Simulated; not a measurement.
Start of a relaxation of Sc-slab on GaS (a run towards one local minimum of the spacing) (with S of the lower layer towards Sc of the upper; layers strained to one cell):

```yaml
crystal:
  lattice:
    - [6.22039, 0.00000, 0.00000]
    - [-3.11019, 5.38701, 0.00000]
    - [0.00000, 0.00000, 33.19000]
  atoms:
    - { symbol: S, position: [0.33333, 0.00000, 0.27117] }
    - { symbol: S, position: [0.66667, 0.66667, 0.27117] }
    - { symbol: S, position: [0.00000, 0.33333, 0.27117] }
    - { symbol: Ga, position: [0.33333, 0.33333, 0.30401] }
    - { symbol: Ga, position: [0.66667, 0.00000, 0.30401] }
    - { symbol: Ga, position: [0.00000, 0.66667, 0.30401] }
    - { symbol: Ga, position: [0.33333, 0.33333, 0.37813] }
    - { symbol: Ga, position: [0.66667, 0.00000, 0.37813] }
    - { symbol: Ga, position: [0.00000, 0.66667, 0.37813] }
    - { symbol: S, position: [0.33333, 0.00000, 0.41097] }
    - { symbol: S, position: [0.66667, 0.66667, 0.41097] }
    - { symbol: S, position: [0.00000, 0.33333, 0.41097] }
    - { symbol: Sc, position: [0.16667, 0.33333, 0.49834] }
    - { symbol: Sc, position: [0.16667, 0.83333, 0.49834] }
    - { symbol: Sc, position: [0.66667, 0.33333, 0.49834] }
    - { symbol: Sc, position: [0.66667, 0.83333, 0.49834] }
    - { symbol: Sc, position: [0.33333, 0.16667, 0.57517] }
    - { symbol: Sc, position: [0.33333, 0.66667, 0.57517] }
    - { symbol: Sc, position: [0.83333, 0.16667, 0.57517] }
    - { symbol: Sc, position: [0.83333, 0.66667, 0.57517] }
    - { symbol: Sc, position: [0.16667, 0.33333, 0.65200] }
    - { symbol: Sc, position: [0.16667, 0.83333, 0.65200] }
    - { symbol: Sc, position: [0.66667, 0.33333, 0.65200] }
    - { symbol: Sc, position: [0.66667, 0.83333, 0.65200] }
    - { symbol: Sc, position: [0.33333, 0.16667, 0.72883] }
    - { symbol: Sc, position: [0.33333, 0.66667, 0.72883] }
    - { symbol: Sc, position: [0.83333, 0.16667, 0.72883] }
    - { symbol: Sc, position: [0.83333, 0.66667, 0.72883] }
```

Calculation: PBE+D3(BJ) (plane waves to 420 eV, PAW). Scalar-relativistic, without spin–orbit coupling. Its k-point mesh 6×6×1, Fermi–Dirac width 0.05 eV. A dipole correction is on.

Held fixed: the whole cell; x and y of atoms 21, 22, 23, 24, 25, 26, 27, 28 are held; free forces relaxed under 0.012 eV/Å.

Task: What does it relax into, and how much energy is released?

Result: The energy falls by 1.668 eV, and the end has space group P3, which the start had and the run cannot lower; the largest move of an atom within the cell is 1.136 Å (S10).

```yaml
crystal:
  lattice:
    - [6.22039, 0.00000, 0.00000]
    - [-3.11019, 5.38701, 0.00000]
    - [0.00000, 0.00000, 33.19000]
  atoms:
    - { symbol: S, position: [0.34189, 0.00641, 0.28334] }
    - { symbol: S, position: [0.66452, 0.65811, 0.28334] }
    - { symbol: S, position: [0.99359, 0.33548, 0.28334] }
    - { symbol: Ga, position: [0.32298, 0.32802, 0.31675] }
    - { symbol: Ga, position: [0.67198, 0.99496, 0.31675] }
    - { symbol: Ga, position: [0.00504, 0.67702, 0.31675] }
    - { symbol: Ga, position: [0.23090, 0.38261, 0.38840] }
    - { symbol: Ga, position: [0.61739, 0.84829, 0.38840] }
    - { symbol: Ga, position: [0.15171, 0.76910, 0.38840] }
    - { symbol: S, position: [0.34223, 0.15284, 0.43088] }
    - { symbol: S, position: [0.81062, 0.65777, 0.43088] }
    - { symbol: S, position: [0.84716, 0.18938, 0.43088] }
    - { symbol: Sc, position: [0.16570, 0.32638, 0.48512] }
    - { symbol: Sc, position: [0.16068, 0.83430, 0.48512] }
    - { symbol: Sc, position: [0.66667, 0.33333, 0.48404] }
    - { symbol: Sc, position: [0.67362, 0.83932, 0.48512] }
    - { symbol: Sc, position: [0.33304, 0.16571, 0.56414] }
    - { symbol: Sc, position: [0.33333, 0.66667, 0.56156] }
    - { symbol: Sc, position: [0.83429, 0.16734, 0.56414] }
    - { symbol: Sc, position: [0.83266, 0.66696, 0.56414] }
    - { symbol: Sc, position: [0.16667, 0.33333, 0.64286] }
    - { symbol: Sc, position: [0.16667, 0.83333, 0.64286] }
    - { symbol: Sc, position: [0.66667, 0.33333, 0.64310] }
    - { symbol: Sc, position: [0.66667, 0.83333, 0.64286] }
    - { symbol: Sc, position: [0.33333, 0.16667, 0.72128] }
    - { symbol: Sc, position: [0.33333, 0.66667, 0.72322] }
    - { symbol: Sc, position: [0.83333, 0.16667, 0.72128] }
    - { symbol: Sc, position: [0.83333, 0.66667, 0.72128] }
```
